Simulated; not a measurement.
Start from Rb in the bcc (W type) structure (space group Im-3m, No. 229; a = 5.749 Å).

Structures relaxed with plane-wave PAW DFT at the r2SCAN level (unnamed code 500 eV), no SOC, earlier PAW set.

Base:

Simulated powder pattern, Cu Kα1, λ = 1.54056 Å (kinematic, ideal powder, no thermal factors, no anomalous dispersion; the 8 strongest lines at most, above 2 %, up to 2θ = 90°):

```json
[
 {"2θ (°)": "21.85", "I/Imax (%)": "100", "hkl": "(110)"},
 {"2θ (°)": "31.09", "I/Imax (%)": "21", "hkl": "(200)"},
 {"2θ (°)": "38.32", "I/Imax (%)": "46", "hkl": "(211)"},
 {"2θ (°)": "44.54", "I/Imax (%)": "15", "hkl": "(220)"},
 {"2θ (°)": "50.14", "I/Imax (%)": "21", "hkl": "(310)"},
 {"2θ (°)": "60.18", "I/Imax (%)": "24", "hkl": "(321)"},
 {"2θ (°)": "69.29", "I/Imax (%)": "12", "hkl": "(411)"},
 {"2θ (°)": "86.19", "I/Imax (%)": "13", "hkl": "(431)"}
]
```

Modification: Na replaces 33.3 % of the Rb, ordered in a cell of 3 atoms (starting symmetry P-3m1) and fully relaxed.

Starting cell:

```xyz
3
Lattice="-2.6673 2.6673 2.6673 -5.3346 -5.3346 0.0000 5.3346 0.0000 5.3346" Properties=species:S:1:pos:R:3 pbc="T T T"
Na     0.0000     0.0000     0.0000
Rb     0.0000     0.0000     5.3346
Rb    -2.6673    -2.6673     2.6673
```

After the change:

Simulated powder pattern, Cu Kα1, λ = 1.54056 Å (kinematic, ideal powder, no thermal factors, no anomalous dispersion; the 8 strongest lines at most, above 2 %, up to 2θ = 90°):

| 2θ (°) | I/Imax (%) | hkl |
|---|---|---|
| 14.06 | 29 | (100) |
| 23.55 | 100 | (101) |
| 24.47 | 82 | (110) |
| 34.22 | 38 | (021) |
| 40.82 | 22 | (012) |
| 42.52 | 41 | (211) |
| 43.07 | 18 | (300) |
| 54.75 | 18 | (122) |

The indices refer to each structure's own conventional cell; one index is shown for lines that coincide. The space group is now P-3m1 (No. 164).

Each cell is one ordered arrangement of few atoms, which overstates ordering effects compared with a random alloy. Stability against distortions was not tested.
